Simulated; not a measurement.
Structure of liquid or glassy (it is in mid-quench) Si₆₄ (periodic cell): The frame is taken from the quench, at a set temperature of 1377 K (mean kinetic temperature of the ramp that ends there 1481 K), run with the CHGNet potential and a short-range wall. The volume is set by the preparation, not predicted. It is a model cell: composition and starting density were chosen by hand, and all elements were melted together. Levels lie close to the Fermi energy in this frame, and no moments were tried. The stretch lasted under a few ps.

```yaml
crystal:
  lattice:
    - [11.12623, 0.00000, 0.00000]
    - [0.00000, 11.12623, 0.00000]
    - [0.00000, 0.00000, 11.12623]
  atoms:
    - { symbol: Si, position: [0.71263, 0.90623, 0.83612] }
    - { symbol: Si, position: [0.78806, 0.11822, 0.24497] }
    - { symbol: Si, position: [0.31402, 0.62059, 0.76238] }
    - { symbol: Si, position: [0.94120, 0.07359, 0.47416] }
    - { symbol: Si, position: [0.22332, 0.51255, 0.92316] }
    - { symbol: Si, position: [0.29082, 0.28546, 0.89677] }
    - { symbol: Si, position: [0.18165, 0.63046, 0.16261] }
    - { symbol: Si, position: [0.27122, 0.83352, 0.39231] }
    - { symbol: Si, position: [0.06254, 0.36766, 0.46937] }
    - { symbol: Si, position: [0.99145, 0.57464, 0.86559] }
    - { symbol: Si, position: [0.29336, 0.25984, 0.48126] }
    - { symbol: Si, position: [0.37532, 0.03865, 0.62434] }
    - { symbol: Si, position: [0.76607, 0.87959, 0.48549] }
    - { symbol: Si, position: [0.95612, 0.22452, 0.78665] }
    - { symbol: Si, position: [0.13390, 0.23897, 0.65628] }
    - { symbol: Si, position: [0.80949, 0.75762, 0.25120] }
    - { symbol: Si, position: [0.58847, 0.76737, 0.50868] }
    - { symbol: Si, position: [0.84639, 0.07170, 0.90356] }
    - { symbol: Si, position: [0.45994, 0.41926, 0.21686] }
    - { symbol: Si, position: [0.14616, 0.90975, 0.24722] }
    - { symbol: Si, position: [0.50401, 0.72141, 0.72655] }
    - { symbol: Si, position: [0.38004, 0.00442, 0.06303] }
    - { symbol: Si, position: [0.60229, 0.53588, 0.44166] }
    - { symbol: Si, position: [0.99393, 0.57939, 0.63678] }
    - { symbol: Si, position: [0.52376, 0.79403, 0.94338] }
    - { symbol: Si, position: [0.08514, 0.90928, 0.83227] }
    - { symbol: Si, position: [0.24750, 0.16727, 0.07188] }
    - { symbol: Si, position: [0.85500, 0.29093, 0.41461] }
    - { symbol: Si, position: [0.62557, 0.28479, 0.11363] }
    - { symbol: Si, position: [0.95675, 0.72169, 0.05894] }
    - { symbol: Si, position: [0.16519, 0.07615, 0.49809] }
    - { symbol: Si, position: [0.86034, 0.93040, 0.09488] }
    - { symbol: Si, position: [0.44858, 0.92999, 0.34531] }
    - { symbol: Si, position: [0.05725, 0.12411, 0.96191] }
    - { symbol: Si, position: [0.23529, 0.15010, 0.28705] }
    - { symbol: Si, position: [0.66327, 0.91430, 0.27807] }
    - { symbol: Si, position: [0.22753, 0.09999, 0.78286] }
    - { symbol: Si, position: [0.49412, 0.13071, 0.46246] }
    - { symbol: Si, position: [0.15934, 0.35208, 0.28700] }
    - { symbol: Si, position: [0.70613, 0.24874, 0.90125] }
    - { symbol: Si, position: [0.26843, 0.80973, 0.07432] }
    - { symbol: Si, position: [0.75079, 0.46211, 0.34151] }
    - { symbol: Si, position: [0.72016, 0.76721, 0.04773] }
    - { symbol: Si, position: [0.36516, 0.65887, 0.23543] }
    - { symbol: Si, position: [0.31203, 0.37310, 0.08833] }
    - { symbol: Si, position: [0.16555, 0.46320, 0.65997] }
    - { symbol: Si, position: [0.20964, 0.73116, 0.89043] }
    - { symbol: Si, position: [0.84767, 0.96272, 0.66889] }
    - { symbol: Si, position: [0.85244, 0.41555, 0.89977] }
    - { symbol: Si, position: [0.21035, 0.89472, 0.58488] }
    - { symbol: Si, position: [0.82594, 0.20149, 0.60746] }
    - { symbol: Si, position: [0.47747, 0.33102, 0.42733] }
    - { symbol: Si, position: [0.47723, 0.97097, 0.80041] }
    - { symbol: Si, position: [0.80944, 0.38951, 0.69195] }
    - { symbol: Si, position: [0.31144, 0.49826, 0.34687] }
    - { symbol: Si, position: [0.93376, 0.96540, 0.29596] }
    - { symbol: Si, position: [0.40823, 0.60017, 0.51266] }
    - { symbol: Si, position: [0.60749, 0.08257, 0.13559] }
    - { symbol: Si, position: [0.00435, 0.83140, 0.63302] }
    - { symbol: Si, position: [0.45154, 0.18834, 0.24861] }
    - { symbol: Si, position: [0.46954, 0.14468, 0.90509] }
    - { symbol: Si, position: [0.53523, 0.64035, 0.07773] }
    - { symbol: Si, position: [0.66364, 0.48687, 0.15469] }
    - { symbol: Si, position: [0.76126, 0.57073, 0.59545] }
```

Computed with PBE, scalar-relativistic without spin-orbit coupling (plane waves to 420 eV, PAW). Sampling: one k-point at (1/4, 1/4, 1/4); Fermi-Dirac width 0.1 eV; no spin polarisation. One k-point is coarse where levels lie close to the Fermi energy, as here: forces can move by some tenths of an eV/Å on a denser mesh.

Task: What static pressure (without the ions' kinetic part) does the frame have on this sampling and cutoff?

Result: -1.54 GPa

Task: Which atoms bear the largest forces, and how large is the r.m.s. force component?

Result: Si44 (2.98 eV/Å along [0.74, 0.66, -0.09]), Si7 (2.45 eV/Å along [-0.87, -0.27, -0.41]), Si23 (2.41 eV/Å along [-0.59, 0.35, 0.72]), Si47 (2.39 eV/Å along [-0.63, 0.73, 0.25]), Si3 (2.08 eV/Å along [0.44, -0.39, -0.81]), Si52 (1.90 eV/Å along [0.68, 0.73, -0.08]), Si42 (1.87 eV/Å along [0.97, 0.01, -0.22]), Si38 (1.86 eV/Å along [0.15, -0.98, 0.13]). The r.m.s. component is 0.74 eV/Å.
